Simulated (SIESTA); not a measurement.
SIESTA run on the (001) slab of Pd (cut from a parent of space group no. 225; 4 atoms in the cell): self-consistent single point.

Method: GGA PBE, numerical atomic orbitals DZP, PseudoDojo PBE standard norm-conserving potentials (rewritten from UPF to PSML) in SIESTA.

The change in words: lattice scaled in the plane by 0.98. Reference geometry:
```yaml
crystal:
  lattice:
    - [2.71483, 0.00000, 0.00000]
    - [-2.71483, 2.71483, 0.00000]
    - [0.00000, 0.00000, 21.87600]
  atoms:
    - { symbol: Pd, position: [0.00000, 0.00000, 0.45523] }
    - { symbol: Pd, position: [0.00000, 0.50000, 0.36570] }
    - { symbol: Pd, position: [0.00000, 0.00000, 0.63430] }
    - { symbol: Pd, position: [0.00000, 0.50000, 0.54477] }
```

Reference input (self-consistent single point, DFT, GGA PBE, numerical atomic orbitals DZP, PseudoDojo PBE standard norm-conserving potentials (rewritten from UPF to PSML)): XC.functional = GGA; XC.authors = PBE; potentials = PseudoDojo PBE standard; PAO.BasisSize = DZP; PAO.EnergyShift = 0.005 Ry; MeshCutoff = 350 Ry; kgrid.MonkhorstPack = 11 11 1; OccupationFunction = FD; ElectronicTemperature = 50 meV; MaxSCFIterations = 150; SCF.Mixer.Method = Pulay; SCF.Mixer.Weight = 0.2. This run's input differs from it in these lines:

```diff
@@ -11,4 +11,4 @@
 %block LatticeVectors
-     5.130279506    0.000000000    0.000000000
-    -5.130279506    5.130279506    0.000000000
+     5.027673046    0.000000000    0.000000000
+    -5.027673046    5.027673046    0.000000000
      0.000000000    0.000000000   41.339648702
@@ -18,5 +18,5 @@
      0.000000000    0.000000000   18.819213637  1
-     2.565139753    2.565139753   15.117826851  1
+     2.513836523    2.513836523   15.117826851  1
      0.000000000    0.000000000   26.221821851  1
-     2.565139753    2.565139753   22.520435065  1
+     2.513836523    2.513836523   22.520435065  1
 %endblock AtomicCoordinatesAndAtomicSpecies
```

Output, abridged:

```
        iscf     Eharris(eV)        E_KS(eV)     FreeEng(eV)     dDmax    Ef(eV) dHmax(eV)
   scf:    1   -14709.489460   -14742.367563   -14742.436417  0.542470 -6.703390  4.223672
   scf:    2   -14743.075252   -14742.816220   -14742.887355  0.074525 -6.058846  1.505475
   scf:    3   -14742.158848   -14742.656073   -14742.726307  0.052604 -5.878420  3.252041
   scf:    4   -14742.880430   -14742.877207   -14742.947705  0.036840 -5.776500  0.097160
   scf:    5   -14742.873308   -14742.876618   -14742.948748  0.011793 -5.798893  0.248656
   [... 6 lines left out ...]
   scf:   12   -14742.877900   -14742.877902   -14742.950038  0.000023 -5.751177  0.000311
   scf:   13   -14742.877889   -14742.877895   -14742.950038  0.000084 -5.751336  0.000171
   scf:   14   -14742.877897   -14742.877896   -14742.950038  0.000014 -5.751346  0.000845
   scf:   15   -14742.877895   -14742.877896   -14742.950038  0.000010 -5.751338  0.000132
SCF Convergence by DM+H criterion
max |DM_out - DM_in|         :     0.0000097851
max |H_out - H_in|      (eV) :     0.0001319024
SCF cycle converged after 15 iterations

Using DM_out to compute the final energy and forces

siesta: E_KS(eV) =           -14742.8779

siesta: E_KS - E_eggbox =    -14742.8779

siesta: Atomic forces (eV/Ang):
     1   -0.000000    0.000000   -0.009792
     2   -0.000000   -0.000000   -0.915479
     3   -0.000000   -0.000000    0.915498
     4   -0.000000   -0.000000    0.009774
   Tot   -0.000000   -0.000000    0.000000
   Max    0.915498
   Res    0.373768    sqrt( Sum f_i^2 / 3N )
   Max    0.915498    constrained

Stress tensor Voigt[x,y,z,yz,xz,xy] (kbar):      -58.32      -58.06      -55.96        0.00        0.00        0.45
(Free)E + p*V (eV/cell)   -14737.3979
   [... lines left out ...]
siesta: FreeEng =    -14742.950038
   [... lines left out ...]

siesta: Cell volume =        154.847513 Ang**3

siesta: Pressure (static):
siesta:                Solid            Molecule  Units
siesta:           0.00039051          0.00026394  Ry/Bohr**3
siesta:           0.03585530          0.02423408  eV/Ang**3
siesta:          57.44652149         38.82726897  kBar

siesta: Electric dipole (a.u.)  =   -0.000000   -0.000000   -0.000019
siesta: Electric dipole (Debye) =   -0.000000   -0.000000   -0.000048
```

The run converged in 15 iterations. Against the reference run the free energy rises by 38.2 meV/atom and the largest force goes from 0.539 to 0.915 eV/Å.

The starting cell comes from a database of computed structures (which also holds hypothetical and non-ambient phases and stackings), without a prior relaxation at this level. The slab is cut from that crystal, and its faces are unrelaxed. Its lattice was rescaled in the plane by a random factor within 2.5 % of one. For this run, on top of that: lattice scaled in the plane by 0.98. Spin polarisation is off. Values carry the incompleteness of an atom-centred basis.
